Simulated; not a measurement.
AlAs (R3m), PBE with spin-orbit coupling, rigid bands: Condition of this run: biaxial stress in (111) of -2.4 GPa (compression positive) (the target of the relaxation). band gap 1.30 eV, N_c = 1.91e19 cm⁻³ and N_v = 8.86e18 cm⁻³ at 300 K, direction-averaged conductivity masses of 0.340 mₑ (electrons) and 0.390 mₑ (holes). Take k_BT = 0.02585 eV.

What built-in voltage has an abrupt junction with N_A = 1e16 and N_D = 1e17 cm⁻³, all dopants ionised?

V_bi = E_g/e − (k_BT/e) ln(N_c N_v/(N_A N_D)) = 1.30 − 0.02585 × 12.04 = 0.99 V. It follows the computed gap one for one.

A film of it is 3 nm thick. Estimate the confinement energies in an infinite well, taking the averaged masses as isotropic.

ħ²π²/(2m t²) = 0.376 eV·nm²/(m/mₑ × t²) gives 123 meV for electrons and 107 meV for holes, so the gap would widen to about 1.53 eV. Finite barriers and nonparabolic bands lower this, and with several valleys or bands the heaviest mass along the normal sets the lowest level, not this average. Under this stress the holes conduct far better along [111] than in the (111) plane, so the hole estimate depends strongly on the film's orientation.

What thermal injection velocity √(2k_BT/πm) limits a ballistic channel?

9.23e6 cm/s for electrons and 8.62e6 cm/s for holes, a ratio of √(m_h/m_e) = 1.07, for dilute carriers and the averaged masses. The true values depend on the channel's direction, strongly so for the holes.

Rigid, parabolic bands with the computed gap; masses take one relaxation time for all states. Geometry: cell and atoms relaxed with PBEsol.
